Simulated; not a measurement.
**WC: C → Pb**

The reference is WC (space group P-6m2, No. 187; a = 2.899 Å, c = 2.828 Å).

One thing is altered: Pb takes the place of C on all its sites, then cell and atoms are relaxed.

Calculations: unnamed code, PBEsol, PAW, cutoff 420 eV, no spin-orbit coupling, earlier PAW set. k-mesh 17×17×11 (Γ-centred); smearing 0.05 eV (Fermi–Dirac), for the changed cell.

* **Volume per atom**: 19.49 Å³ (base 10.29 Å³)
* **Density**: 16.66 g/cm³ (base 15.80 g/cm³)
* **c/a ratio**: 1.403 (base 0.976)
* **Space group**: P-6m2 (No. 187) (base P-6m2 (No. 187))
* **Shortest interatomic distance**: 2.887 Å (base 2.191 Å)
* **Band gap**: zero (base zero)

Final structure:

```yaml
crystal:
  lattice:
    - [3.17762, 0.00000, 0.00000]
    - [-1.58881, 2.75190, 0.00000]
    - [0.00000, 0.00000, 4.45776]
  atoms:
    - { symbol: W, position: [0.00000, 0.00000, 0.00000] }
    - { symbol: Pb, position: [0.33333, 0.66667, 0.50000] }
```

Cost of the whole job for the changed cell (relaxation, final SCF and bands): about 6 core-minutes (a rough figure).

Stability against distortions was not tested. As relaxed here, PbW is a hypothetical phase, not in the database extracts checked. The final runs are not spin-polarised. PbW changed shape or symmetry markedly on relaxing and may have left the parent's structure type. PbW has a high density of states at the Fermi level and may be magnetic at this level.
